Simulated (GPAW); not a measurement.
Input and output of a self-consistent single point for HgI (I4/mmm, 4 atoms in the cell) (GPAW).

Level of theory: PBEsol, GPAW PAW datasets PBEsol (made by gpaw-setup) (plane waves; GPAW 25.7.0).

```
CELL_PARAMETERS angstrom
     -2.53522     2.53522     5.88584
      2.53522    -2.53522     5.88584
      2.53522     2.53522    -5.88584
ATOMIC_POSITIONS crystal
  Hg 0.88844 0.88844 0.00000
  Hg 0.11156 0.11156 0.00000
  I  0.65442 0.65442 0.00000
  I  0.34558 0.34558 0.00000
```

Reference input (self-consistent single point, DFT LDA (Perdew-Wang 92), plane waves, GPAW PAW datasets LDA (gpaw-data 1.0.1)): mode = pw; ecut = 550 eV; xc = LDA; kpts = 5 5 5; mesh shift (steps) = 0 0 0; occupations.name = fermi-dirac; occupations.width = 0.02 eV; nbands = -6; convergence.density = 1e-05 e/electron; convergence.bands = -4; symmetry.symmorphic = false; symmetry.tolerance = 0.0005. This run's input differs from it in these lines:

```diff
@@ -15,3 +15,3 @@
 calc = GPAW(mode=PW(550),
-            xc='LDA',
+            xc='PBEsol',
             kpts=(5, 5, 5),
```

Its files differ too (potentials: GPAW PAW datasets PBEsol (made by gpaw-setup)).

Log, with long lists cut:

```
     iter     time        total  log10-change:
                         energy   eigst   dens
iter:   1 --:--:--    -7.358016   -0.15
iter:   2 --:--:--    -7.279074   -1.06  -1.42
iter:   3 --:--:--    -7.024622   -1.19  -1.46
iter:   4 --:--:--    -7.066302   -1.97  -1.74
iter:   5 --:--:--    -7.030080   -1.97  -1.81
iter:   6 --:--:--    -7.030859   -2.86  -2.48
iter:   7 --:--:--    -7.029097c  -3.72  -2.45
iter:   8 --:--:--    -7.026253c  -3.41  -2.43
iter:   9 --:--:--    -7.026725c  -3.93  -2.85
iter:  10 --:--:--    -7.026815c  -4.66  -3.05
iter:  11 --:--:--    -7.027568c  -4.15  -3.02
   [... 6 lines left out ...]
iter:  18 --:--:--    -7.027814c  -5.95  -3.55
iter:  19 --:--:--    -7.027792c  -5.83  -3.59
iter:  20 --:--:--    -7.027791c  -6.27  -3.80
iter:  21 --:--:--    -7.027792c  -7.01  -4.02
iter:  22 --:--:--    -7.027792c  -7.52c -4.03
iter:  23 --:--:--    -7.027792c  -6.44  -4.08
iter:  24 --:--:--    -7.027792c  -7.51c -4.52
iter:  25 --:--:--    -7.027792c  -8.34c -4.66
iter:  26 --:--:--    -7.027791c  -8.90c -4.70
iter:  27 --:--:--    -7.027791c  -8.60c -4.75
iter:  28 --:--:--    -7.027791c  -8.82c -4.86
iter:  29 --:--:--    -7.027791c  -8.30c -4.90
iter:  30 --:--:--    -7.027791c  -9.24c -5.09c
Converged after 30 iterations.

Dipole moment: (-0.000000, 0.000000, 0.000000) |e|*Ang

Energy contributions relative to reference atoms: (reference = -1452940.577683)

Kinetic:        +41.822930
Potential:      -34.235369
External:        +0.000000
XC:             -10.218003
Entropy (-ST):   -0.000000
Local:           -4.397349
SIC:             +0.000000
--------------------------
Free energy:     -7.027791
Extrapolated:    -7.027791

Showing only first 2 kpts
 Kpt  Band  Eigenvalues  Occupancy
  0    23      1.46569    2.00000
  0    24      1.46569    2.00000
  0    25      5.35021    0.00000
  0    26      6.99152    0.00000

  1    23      1.79330    2.00000
  1    24      1.79665    2.00000
  1    25      5.40646    0.00000
  1    26      5.90864    0.00000

Fermi level: 3.19345

Gap: 1.919 eV
Transition (v -> c):
   [... lines left out ...]
Direct gap: 2.123 eV
   [... lines left out ...]
Energy (eV): -7.027791

Forces in eV/Ang:
  0 Hg   -0.00000   -0.00000   -0.06739
  1 Hg   -0.00000    0.00000    0.06739
  2 I    -0.00000   -0.00000    0.00742
  3 I     0.00000    0.00000   -0.00742

Stress tensor:
     0.006569     0.000000    -0.000000
     0.000000     0.006569    -0.000000
    -0.000000    -0.000000     0.007336
Stress (GPa, Voigt): [ 1.0525  1.0525  1.1754 -0.     -0.      0.    ]
```

The run converged in 30 iterations. GPAW prints stress with tension positive. Against the reference run the pressure goes from -2.52 to -1.09 GPa, the largest force goes from 0.105 to 0.067 eV/Å and the gap on the mesh goes from 1.844 to 1.919 eV.

The starting cell comes from a database of computed structures (which also holds hypothetical and non-ambient phases and stackings), without a prior relaxation at this level. Spin-orbit coupling is off.

Cost on one core of a shared machine: roughly 2 min.
